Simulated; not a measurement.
**A computed series for LaGaO3: pressure series**

The reference is LaGaO$_{3}$ (space group R-3c, No. 167; a = 5.523 Å, c = 13.273 Å (hexagonal axes)).

Cell and atoms are relaxed at each pressure.

Method: PBEsol (PAW, no spin-orbit coupling).

```csv
variant,electron mass,smallest direct gap,band gap,shortest interatomic distance
base,"0.37 mₑ along c, 0.59 mₑ across (at Γ)",3.84 eV,3.70 eV,1.974 Å
pressure −2 GPa,"0.37 mₑ along c, 0.57 mₑ across (at Γ)",3.72 eV,3.58 eV,1.982 Å
pressure −1 GPa,"0.37 mₑ along c, 0.63 mₑ across (at Γ)",3.78 eV,3.64 eV,1.978 Å
pressure 0.3 GPa,"0.37 mₑ along c, 0.59 mₑ across (at Γ)",3.86 eV,3.72 eV,1.972 Å
pressure 0.7 GPa,"0.37 mₑ along c, 0.59 mₑ across (at Γ)",3.89 eV,3.74 eV,1.971 Å
pressure 1.5 GPa,"0.38 mₑ along c, 0.60 mₑ across (at Γ)",3.94 eV,3.79 eV,1.968 Å
pressure 3 GPa,"0.38 mₑ along c, 0.61 mₑ across (at Γ)",4.02 eV,3.87 eV,1.962 Å
pressure 5 GPa,"0.38 mₑ along c, 0.63 mₑ across (at Γ)",4.14 eV,3.98 eV,1.955 Å
pressure 7.5 GPa,"0.39 mₑ along c, 0.65 mₑ across (at Γ)",4.28 eV,4.12 eV,1.946 Å
pressure 10 GPa,"0.39 mₑ along c, 0.67 mₑ across (at Γ)",4.42 eV,4.24 eV,1.938 Å
```

Load acts through the strain it causes; cell and atoms are relaxed under it. Effective masses come from finite differences of ±0.01 Å⁻¹. The 0.63 mₑ across c at −1 GPa falls outside the smooth trend of its neighbours and should be read as numerical scatter, not as an effect of pressure. No phonon test of stability was made. Competing phases were not computed, among them the orthorhombic perovskite that is the stable form of LaGaO3 at ambient conditions.
